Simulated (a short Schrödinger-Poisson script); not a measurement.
**Symmetric double-gate stack, SiO2 on p-type Si(100)**

Structure: symmetric double-gate stack, SiO2 on p-type Si(100), at 300 K.

```
layer  material  thickness (nm)  Na (cm⁻³)
-----  --------  --------------  ---------
1          SiO2               3          -
2            Si               4       1e16
3          SiO2               3          -
```

The device is made up for the run: typed textbook-type constants, with dimensions and the other settings drawn at random. SiO2: permittivity 3.9, conduction-band edge (eV) 3.15, gap (eV) 9, electron mass (mₑ) 0.5. Si: permittivity 11.7, conduction-band edge (eV) 0, gap (eV) 1.124, Nv at 300 K (cm⁻³) 3.1e19.

Channel valleys (confinement mass, in-plane density-of-states mass, number): Δ2 0.916, 0.19, 2; Δ4 0.19, 0.417, 4. At the gates, both at one voltage, the conduction-band edge of layer 1 lies 3.37 eV − eVg above the Fermi level of the channel. Gaps are held at their typed values at every temperature. Mesh 0.03 nm at interfaces.

From a short Schrödinger-Poisson script (our own, NumPy): 1D Poisson equation in equilibrium, electrons quantum, Hartree (BenDaniel-Duke, 12 states a valley, the channel's in-plane mass for all, wave functions free to enter the dielectric), parabolic valleys, classical holes, full ionisation, no traps, pinning or gate leakage.

```csv
Vg (V),electrons (cm⁻²),C (μF/cm²),Δ2 E0 (meV),Δ2 E1 (meV),Δ4 E0 (meV),Δ4 E1 (meV)
-0.15,1.45e6,< 0.003,393.9,464.7,456.0,715.9
0,4.79e8,0.00302,244.0,314.7,306.0,565.9
0.15,1.12e11,0.523,102.7,173.2,164.7,424.3
0.3,1.23e12,1.60,39.6,108.0,101.0,358.1
0.45,2.85e12,1.82,15.9,81.4,76.7,330.0
0.6,4.60e12,1.91,1.9,64.2,62.0,311.5
0.75,6.41e12,1.95,-8.2,51.1,51.3,297.0
0.9,8.25e12,1.98,-16.1,40.3,42.9,284.8
1.05,1.01e13,2.00,-22.7,31.1,36.0,274.3
1.2,1.20e13,2.02,-28.2,22.8,30.1,264.8
1.35,1.39e13,2.03,-33.1,15.4,25.0,256.3
1.5,1.58e13,2.04,-37.5,8.6,20.5,248.4
1.65,1.77e13,2.05,-41.5,2.3,16.4,241.1
1.8,1.96e13,2.06,-45.2,-3.6,12.6,234.2
1.95,2.16e13,2.07,-48.7,-9.1,9.2,227.7
2.1,2.35e13,2.07,-52.0,-14.4,6.0,221.6
2.25,2.55e13,2.08,-55.2,-19.5,3.0,215.7
2.4,2.74e13,2.08,-58.3,-24.3,0.2,210.0
```

Gate voltages with under 1e6 electrons/cm² are left out.

Subbands count from the Fermi level. The capacitance is that of both gates.
